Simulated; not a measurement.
Results of BLYP (plane waves, PAW) for antifluorite Rb₂S.

Settings: plane-wave cutoff 520 eV, 8×8×8 k mesh, Fermi–Dirac smearing 0.01 eV, scalar-relativistic PAW data made under PBE.

Computed at the level's own relaxed cell.

Question: Estimate the pressure derivative B′ of the bulk modulus, lattice constant a, band gap, equilibrium volume per atom and smallest direct gap on the k points sampled that the calculation returns.

Answer: 
- pressure derivative B′ of the bulk modulus = 4.5
- lattice constant a = 7.980 Å
- band gap = 1.84 eV
- equilibrium volume per atom = 42.35 Å³/atom
- smallest direct gap on the k points sampled = 2.12 eV

Note: the cell is over a tenth larger than the published one: the level's own overestimate first of all, though another phase or state, or a fault of the published cell, is possible.

Spin–orbit coupling is not included.

Static lattice: no zero-point or thermal effects.

It cost about 29 core-seconds (a rough figure) of CPU time.
